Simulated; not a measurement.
Data:

A slab with vacuum along the third vector:

```
CELL_PARAMETERS angstrom
      5.55015     0.00000     0.00000
      0.69589     7.56715     0.00000
      0.00000     0.00000    28.50000
ATOMIC_POSITIONS crystal
  O  0.80650 0.91202 0.28455
  O  0.15191 0.49068 0.28761
  O  0.52017 0.23297 0.29482
  Li 0.05266 0.74271 0.30631
  Li 0.98789 0.28478 0.31320
  Nb 0.43082 0.47704 0.32103
  Nb 0.54542 0.99009 0.31654
  O  0.43029 0.73905 0.31944
  O  0.16121 0.05698 0.34810
  O  0.77789 0.43460 0.35414
  O  0.29104 0.42098 0.37825
  O  0.66214 0.02939 0.37661
  O  0.96705 0.74226 0.38647
  Li 0.57211 0.27594 0.41107
  Li 0.58450 0.80190 0.41584
  Nb 0.01939 0.00774 0.40475
  Nb 0.96949 0.50994 0.40874
  O  0.95130 0.23660 0.43013
  O  0.65037 0.55305 0.44222
  O  0.28304 0.92147 0.44275
  O  0.76750 0.92422 0.46544
  O  0.14467 0.53938 0.46714
  O  0.45354 0.24108 0.47721
  Li 0.04930 0.78729 0.50071
  Li 0.04930 0.28729 0.49929
  Nb 0.48981 0.50784 0.50060
  Nb 0.48981 0.00784 0.49940
  O  0.45354 0.74108 0.52279
  O  0.14467 0.03938 0.53286
  O  0.76750 0.42422 0.53456
  O  0.28304 0.42147 0.55725
  O  0.65037 0.05305 0.55778
  O  0.95130 0.73660 0.56987
  Li 0.58450 0.30190 0.58416
  Li 0.57211 0.77594 0.58893
  Nb 0.96949 0.00994 0.59126
  Nb 0.01939 0.50774 0.59525
  O  0.96704 0.24226 0.61353
  O  0.66214 0.52939 0.62339
  O  0.29104 0.92098 0.62175
  O  0.77789 0.93460 0.64586
  O  0.16121 0.55698 0.65190
  O  0.43029 0.23905 0.68056
  Li 0.98789 0.78478 0.68680
  Li 0.05266 0.24271 0.69369
  Nb 0.54542 0.49009 0.68346
  Nb 0.43082 0.97704 0.67897
  O  0.52017 0.73297 0.70518
  O  0.15191 0.99068 0.71239
  O  0.80650 0.41202 0.71545
```

Slab: 50 atoms, Li10Nb10O30, 12.4 Å thick at the start; k 5x4x1, smearing 0.025 eV, dipole-corrected; all atoms relaxed; held to the start's symmetry, so lower structures may exist; no spin, no spin-orbit, no U.

Problem. What is the computed surface energy (mean of both faces) (PBE run with an electronic-structure code)?

Solution. 1.01 J/m^2

Problem. What highest filled level below the top vacuum level does PBE give?

Solution. 6.91 eV

Problem. Give the gap of the slab on its k-mesh at the level PBE.

Solution. 3.06 eV

Problem. What is the computed ionisation potential (bulk valence edge below the top vacuum level) (PBE)?

Solution. 7.09 eV
